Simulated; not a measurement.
Base system: MgO in the rock salt structure (space group Fm-3m, No. 225; a = 4.204 Å).

The other end (x = 1) is BaO in the rock salt structure (space group Fm-3m, No. 225): 21.30 Å³/atom, gap 2.38 eV.

Computed with Kohn–Sham DFT with the r2SCAN functional, run with PAW and 500 eV plane waves, without spin-orbit coupling.

Ba replaces a fraction x of Mg; each row is one arrangement (x, atoms in the cell, starting space group or random), fully relaxed.

One change was made to it. Results:

The gap character (in this cell's own zone, which can be folded) changes from direct at Γ to indirect, R → Γ; the deviation of the volume from the linear (Vegard-type) interpolation is +2.6 %.

Q: Name the change that was made.
A) x(Ba) = 0.667, 6 atoms, I4/mmm
B) x(Ba) = 0.75, 8 atoms, I4/mmm
C) x(Ba) = 0.333, 6 atoms, Immm
D) x(Ba) = 0.75, 8 atoms, P4/mmm
E) x(Ba) = 0.5, 4 atoms, P4/mmm

A: C, x(Ba) = 0.333, 6 atoms, Immm. For comparison, the gap character in the other runs: x(Ba) = 0.667, 6 atoms, I4/mmm gives indirect, X → M; x(Ba) = 0.75, 8 atoms, I4/mmm gives indirect, M → Γ; x(Ba) = 0.5, 4 atoms, P4/mmm gives indirect, A → Γ; x(Ba) = 0.75, 8 atoms, P4/mmm gives indirect, M → Γ.

Each cell is one ordered arrangement of few atoms, which overstates ordering effects compared with a random alloy. Whether these cells are dynamically stable was not tested. k-point labels follow each cell's own Brillouin zone.
